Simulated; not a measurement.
## Effect of tensor shear ε_xy = +0.57 % on InPd

Take InPd in the CsCl type structure (space group Pm-3m, No. 221; a = 3.306 Å; relaxed with 0.1 eV smearing) as the base. Axes: x, y, z lie along the cube axes.

Perturbation: a pure shear with ε_xy = ε_yx = 0.0057; the atoms relax in the strained cell.

Calculations: PBE (PAW, no SOC). Settings: 17×17×17 k-points, 0.1 eV Fermi–Dirac smearing.

```tsv
quantity	base	changed	shift
space group	Pm-3m (No. 221)	Cmmm (No. 65)	–
shortest interatomic distance	2.863 Å	2.852 Å	-0.011 Å
energy relative to the base (free energy F)	0 meV/atom	+0.3 meV/atom	+0.3 meV/atom
band gap	zero	zero	–
stress (xx, yy, zz, yz, xz, xy; compression positive)	–	(0.0, 0.0, 0.0, 0.0, 0.0, -0.5) GPa	–
```

Cost of the whole job for the changed cell (relaxation, final SCF and bands): around 50 core-seconds (rough).

Stability against distortions was not tested. The final runs are not spin-polarised.
